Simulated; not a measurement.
# LiF, response to strain

Take LiF in the rock salt structure (space group Fm-3m, No. 225; a = 4.068 Å) as the base. Axes: x, y, z lie along the cube axes.

Strains are applied to the cell and any free atomic positions relax; under biaxial strain the out-of-plane vector relaxes too.

Method: PBE (PAW; 420 eV plane waves; spin-orbit coupling left out).

Candidates:
(a) biaxial strain +0.83 %, plane normal [111], relaxed out of plane
(b) biaxial strain +1.67 %, plane normal [111], relaxed out of plane
(c) biaxial strain −2.08 %, plane normal [111], relaxed out of plane

For the base:

```
Property   Result
--------  -------
Band gap  8.83 eV
```

**Question.** Order them by band gap, highest first.

**Answer.** (c) biaxial strain −2.08 %, plane normal [111], relaxed out of plane (9.07 eV), (a) biaxial strain +0.83 %, plane normal [111], relaxed out of plane (8.68 eV), (b) biaxial strain +1.67 %, plane normal [111], relaxed out of plane (8.53 eV)

No phonon test of stability was made.
